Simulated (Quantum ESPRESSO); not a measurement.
Worked example: self-consistent single point of Mn2SeS (R-3m, 4 atoms in the cell) in Quantum ESPRESSO

Method: PBEsol, GBRV 1.5 ultrasoft (PBESOL) pseudopotentials (plane waves; Quantum ESPRESSO).

Input as run:

```fortran
&CONTROL
   calculation = 'scf'
   prefix = 'Mn2SeS'
   outdir = './tmp'
   pseudo_dir = './'
   verbosity = 'high'
   tprnfor = .true.
   tstress = .true.
/
&SYSTEM
   ibrav = 5
   A = 5.8570527184
   cosAB = 0.827227062154
   nat = 4
   ntyp = 3
   ecutwfc = 50
   ecutrho = 400
   occupations = 'smearing'
   smearing = 'fd'
   degauss = 0.0073499
   nspin = 2
   starting_magnetization(1) = 0.267
/
&ELECTRONS
   conv_thr = 1.0d-9
   mixing_beta = 0.3
/
ATOMIC_SPECIES
Mn    54.9380  mn_pbesol_v1.5.uspp.F.UPF
Se    78.9710  se_pbesol_v1.uspp.F.UPF
S     32.0600  s_pbesol_v1.4.uspp.F.UPF
ATOMIC_POSITIONS {bohr}
Mn    0.0000000000    0.0000000000    6.9304904536
Mn    0.0000000000    0.0000000000   24.3034112706
Se    0.0000000000    0.0000000000    0.0000000000
S     0.0000000000    0.0000000000   15.6169508621
K_POINTS {automatic}
6 6 6  0 0 0
```

Output, abridged:

```
     G-vector sticks info
     --------------------
     sticks:   dense  smooth     PW     G-vecs:    dense   smooth      PW
     Sum        2191    1089    355                51637    18275    3333

     bravais-lattice index     =            5
     lattice parameter (alat)  =      11.0682  a.u.
     unit-cell volume          =     381.6782 (a.u.)^3
     number of atoms/cell      =            4
     number of atomic types    =            3
     number of electrons       =        42.00
     number of Kohn-Sham states=           25
     kinetic-energy cutoff     =      50.0000  Ry
     charge density cutoff     =     400.0000  Ry
     scf convergence threshold =      1.0E-09
     mixing beta               =       0.3000
     number of iterations used =            8  plain     mixing
     Exchange-correlation= SLA  PW   PSX  PSC
                           (   1   4  10   8   0   0   0)

     crystal axes: (cart. coord. in units of alat)
               a(1) = (   0.293916  -0.169692   0.940648 )
               a(2) = (   0.000000   0.339385   0.940648 )
               a(3) = (  -0.293916  -0.169692   0.940648 )

     reciprocal axes: (cart. coord. in units 2 pi/alat)
               b(1) = (  1.701168 -0.982170  0.354366 )
               b(2) = (  0.000000  1.964339  0.354366 )
               b(3) = ( -1.701168 -0.982170  0.354366 )

     ./mn_pbesol_v1.5.uspp.F.UPF
     Pseudo is Ultrasoft + core correction, Zval = 15.0
     Using radial grid of  859 points,  6 beta functions with:
     Q(r) pseudized with  8 coefficients,  rinner =    0.950   0.950   0.950
                                                       0.950   0.950

     ./se_pbesol_v1.uspp.F.UPF
     Pseudo is Ultrasoft + core correction, Zval =  6.0
     Using radial grid of  877 points,  6 beta functions with:
     Q(r) pseudized with  8 coefficients,  rinner =    1.300   1.300   1.300
   [... lines left out ...]
         2        Mn     tau(   2) = (   0.0000000   0.0000000   2.1957821  )
         3        Se     tau(   3) = (   0.0000000   0.0000000   0.0000000  )
         4        S      tau(   4) = (   0.0000000   0.0000000   1.4109715  )

   Crystallographic axes

     site n.     atom                  positions (cryst. coord.)
         1        Mn     tau(   1) = (  0.2218900  0.2218900  0.2218900  )
         2        Mn     tau(   2) = (  0.7781100  0.7781100  0.7781100  )
         3        Se     tau(   3) = (  0.0000000  0.0000000  0.0000000  )
         4        S      tau(   4) = (  0.5000000  0.5000000  0.5000000  )

     number of k points=    32  Fermi-Dirac smearing, width (Ry)=  0.0073
                       cart. coord. in units 2pi/alat
        k(    1) = (   0.0000000   0.0000000   0.0000000), wk =   0.0046296
        k(    2) = (  -0.2835280  -0.1636949   0.0590610), wk =   0.0277778
        k(    3) = (  -0.5670559  -0.3273899   0.1181219), wk =   0.0277778
   [... 29 lines left out ...]

     Dense  grid:    51637 G-vectors     FFT dimensions: (  72,  72,  72)

     Smooth grid:    18275 G-vectors     FFT dimensions: (  50,  50,  50)

     Initial potential from superposition of free atoms

     starting charge      40.9997, renormalised to      42.0000
     Self-consistent Calculation

     iteration #  1     ecut=    50.00 Ry     beta= 0.30
     Davidson diagonalization with overlap

---- Real-time Memory Report at c_bands before calling an iterative solver
           241 MiB given to the printing process from OS
           134 MiB allocation reported by mallinfo(arena+hblkhd)
------------------
     ethr =  1.00E-02,  avg # of iterations =  3.2

     total energy              =    -489.15762143 Ry
     estimated scf accuracy    <       1.44523030 Ry

     total magnetization       =     5.83 Bohr mag/cell
     absolute magnetization    =     6.07 Bohr mag/cell

     iteration #  2     ecut=    50.00 Ry     beta= 0.30
     Davidson diagonalization with overlap

---- Real-time Memory Report at c_bands before calling an iterative solver
           321 MiB given to the printing process from OS
           162 MiB allocation reported by mallinfo(arena+hblkhd)
------------------
     ethr =  3.44E-03,  avg # of iterations =  4.2

     total energy              =    -489.39238458 Ry
   [... lines left out ...]
           330 MiB given to the printing process from OS
           171 MiB allocation reported by mallinfo(arena+hblkhd)
------------------
     ethr =  5.19E-12,  avg # of iterations =  5.6

     total energy              =    -489.53592219 Ry
     estimated scf accuracy    <          2.3E-09 Ry

     total magnetization       =     3.70 Bohr mag/cell
     absolute magnetization    =     4.04 Bohr mag/cell

     iteration # 21     ecut=    50.00 Ry     beta= 0.30
     Davidson diagonalization with overlap

---- Real-time Memory Report at c_bands before calling an iterative solver
           330 MiB given to the printing process from OS
           171 MiB allocation reported by mallinfo(arena+hblkhd)
------------------
     ethr =  5.19E-12,  avg # of iterations =  3.2

     Magnetic moment per site  (integrated on atomic sphere of radius R)
     atom   1 (R=0.154)  charge= 12.7193  magn=  1.7235
     atom   2 (R=0.154)  charge= 12.7193  magn=  1.7235
     atom   3 (R=0.191)  charge=  4.2386  magn= -0.0651
     atom   4 (R=0.154)  charge=  3.6548  magn= -0.0618
     End of self-consistent calculation

 ------ SPIN UP ------------

          k = 0.0000 0.0000 0.0000 (  2291 PWs)   bands (ev):

   -66.1229 -66.0927 -35.2664 -35.1465 -34.9644 -34.9644 -34.9100 -34.9100
    -2.6577   0.1267   5.5251   7.3006   7.3006  10.7381  10.7381  11.1562
    11.9747  11.9747  12.3663  12.8868  12.8868  13.8494  13.8494  14.3104
    16.9357

     occupation numbers
     1.0000   1.0000   1.0000   1.0000   1.0000   1.0000   1.0000   1.0000
     1.0000   1.0000   1.0000   1.0000   1.0000   1.0000   1.0000   1.0000
     1.0000   1.0000   1.0000   1.0000   1.0000   0.5822   0.5822   0.0137
     0.0000

          k =-0.2835-0.1637 0.0591 (  2287 PWs)   bands (ev):

   -66.1207 -66.0941 -35.2607 -35.1567 -34.9696 -34.9650 -34.9149 -34.9076
    -2.3612   0.2471   5.9328   6.9708   7.3752  10.4209  10.7007  10.7565
    11.3961  12.0107  12.0876  12.6759  13.0190  13.0779  14.0285  14.6747
    15.3220

     occupation numbers
     1.0000   1.0000   1.0000   1.0000   1.0000   1.0000   1.0000   1.0000
     1.0000   1.0000   1.0000   1.0000   1.0000   1.0000   1.0000   1.0000
     1.0000   1.0000   1.0000   1.0000   0.9998   0.9997   0.1887   0.0004
     0.0000

   [... 30 blocks of this kind left out ...]

 ------ SPIN DOWN ----------

          k = 0.0000 0.0000 0.0000 (  2291 PWs)   bands (ev):

   -64.0475 -64.0149 -33.1158 -33.1158 -33.0572 -33.0572 -32.9158 -32.7802
    -2.6184   0.0946   5.7839   7.7736   7.7736  11.8119  12.0525  12.0525
    13.4709  13.4709  13.5758  13.5758  14.2199  14.9729  14.9729  15.3353
    17.2602

     occupation numbers
     1.0000   1.0000   1.0000   1.0000   1.0000   1.0000   1.0000   1.0000
     1.0000   1.0000   1.0000   1.0000   1.0000   1.0000   1.0000   1.0000
     0.9840   0.9840   0.9556   0.9556   0.0332   0.0000   0.0000   0.0000
     0.0000

          k =-0.2835-0.1637 0.0591 (  2287 PWs)   bands (ev):

   -64.0452 -64.0165 -33.1235 -33.1216 -33.0711 -33.0546 -32.9009 -32.7849
    -2.3261   0.2178   6.1946   7.3410   7.8259  11.1835  11.3581  11.9133
    12.2909  13.3430  13.7024  13.7035  14.2735  14.9530  15.1886  15.7888
    16.5647

   [... lines left out ...]
     the Fermi energy is    13.8826 ev
   [... lines left out ...]

!    total energy              =    -489.53592219 Ry
     estimated scf accuracy    <          3.7E-10 Ry
     smearing contrib. (-TS)   =      -0.01074804 Ry
     internal energy E=F+TS    =    -489.52517415 Ry

     The total energy is F=E-TS. E is the sum of the following terms:
     one-electron contribution =    -274.77833452 Ry
     hartree contribution      =     158.38608453 Ry
     xc contribution           =     -90.80572663 Ry
     ewald contribution        =    -282.32719753 Ry

     total magnetization       =     3.70 Bohr mag/cell
     absolute magnetization    =     4.04 Bohr mag/cell

     convergence has been achieved in  21 iterations

     Forces acting on atoms (cartesian axes, Ry/au):

     atom    1 type  1   force =     0.00000000    0.00000000    0.01656544
     atom    2 type  1   force =     0.00000000   -0.00000000   -0.01656544
     atom    3 type  2   force =     0.00000000    0.00000000    0.00000000
     atom    4 type  3   force =     0.00000000    0.00000000   -0.00000000

     Total force =     0.023427     Total SCF correction =     0.000145

          total   stress  (Ry/bohr**3)                   (kbar)     P=        2.87
   0.00011120  -0.00000000   0.00000000           16.36       -0.00        0.00
  -0.00000000   0.00011120   0.00000000           -0.00       16.36        0.00
   0.00000000   0.00000000  -0.00016396            0.00        0.00      -24.12

   JOB DONE.
```

The run converged in 21 iterations.

The starting cell comes from a database of computed structures (which also holds hypothetical and non-ambient phases and stackings), without a prior relaxation at this level. The run starts ferromagnetic with 4 μB per Mn and ends ferromagnetic with a low moment of about 1.7 μB per Mn. Manganese(II) chalcogenides such as MnS are high-spin antiferromagnets, and antiferromagnetic order was not tried here, nor other starting moments or a cell relaxed in a high-spin state, so this need not be the ground state.

Cost on one core of a shared machine: roughly 2 min.
